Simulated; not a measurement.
For Al4C3 (R-3m, No. 166), PBE-D3(BJ) (plane waves, PAW) gives:

| Item | Value |
|---|---|
| lattice parameter a | 3.328 Å |
| c axis length | 24.905 Å |

Q: What does Hartree–Fock (PAW) give for the same quantities?

A: 
- lattice constant a: 3.343 Å (rises by 0.5 %)
- lattice parameter c: 25.043 Å (rises by 0.6 %)

Changes are worked out from the printed values.

Unless a cell is named, each level is at its own relaxed cell (PBE-D3(BJ) 11.38, Hartree–Fock 11.54 Å³/atom).

The program's density-functional and Hartree–Fock values are scalar-relativistic unless marked +SOC, with PAW data made under PBE.
